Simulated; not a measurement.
# BaTiO3, response to strain

Consider BaTiO$_{3}$ (space group P4mm, No. 99; a = 3.9554 Å, c = 4.0442 Å). Axes: x, y, z lie along a, b, c of the conventional cell.

Strains are applied to the cell and any free atomic positions relax; under biaxial strain the out-of-plane vector relaxes too; under stress the whole cell relaxes. Loads (a) and (b) keep the fourfold axis along z, so no in-plane polarisation can form.

Level of theory: Kohn–Sham DFT with the PBEsol functional, run with PAW and 420 eV plane waves, spin-orbit coupling left out.

Candidates:
(a) biaxial strain −1.40 %, plane normal [001], relaxed out of plane
(b) uniaxial stress, 8 GPa compression along z
(c) tensor shear ε_yz = −2.49 %

Base values:

The smallest direct gap comes out as 2.22 eV.

Problem. Order them by smallest direct gap, highest first.

Solution. (a) biaxial strain −1.40 %, plane normal [001], relaxed out of plane (2.39 eV), (c) tensor shear ε_yz = −2.49 % (2.31 eV), (b) uniaxial stress, 8 GPa compression along z (1.83 eV)

Under (b) the crystal relaxes to the non-polar P4/mmm structure. Its gap belongs to that symmetry-held state; in-plane polar displacements, which such a compression favours in BaTiO3, could change it. Beyond what the load breaks, stability against distortions was not tested. The final runs are not spin-polarised.
